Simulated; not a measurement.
The reference is Ti2N in the anti-anatase structure (space group I4_1/amd, No. 141; a = 4.106 Å, c = 8.773 Å). Axes: x, y, z lie along a, b, c of the conventional cell.

Structures relaxed with PBEsol (PAW, without spin-orbit coupling).

Base:

Simulated powder pattern, Mo Kα, λ = 0.71073 Å (kinematic, ideal powder, no thermal factors, no anomalous dispersion; the 8 strongest lines at most, above 2 %, up to 2θ = 40°):

```csv
2θ (°),I/Imax (%),hkl
10.97,17,(101)
16.88,100,(112)
18.65,29,(004)
19.93,57,(200)
27.43,33,(204)
28.34,18,(220)
33.17,24,(312)
34.14,15,(224)
```

After one change:

Simulated powder pattern, Mo Kα, λ = 0.71073 Å (kinematic, ideal powder, no thermal factors, no anomalous dispersion; the 8 strongest lines at most, above 2 %, up to 2θ = 40°):

```tsv
2θ (°)	I/Imax (%)
16.82	100
18.65	28
19.74	29
19.93	28
27.28	16
27.43	16
28.20	18
34.02	15
```

**Question.** Which change produced these results?
A) biaxial strain +3.93 %, plane normal [001], relaxed out of plane
B) uniaxial stress, 1 GPa tension along x
C) biaxial strain −0.76 %, plane normal [001], relaxed out of plane
D) uniaxial strain ε_yy = +1.00 %

**Answer.** D, uniaxial strain ε_yy = +1.00 %. Its volume per atom is 12.45 Å³ against 12.33 Å³, and its space group is Imma (No. 74).

Beyond what the load breaks, stability against distortions was not tested. The final runs are not spin-polarised.
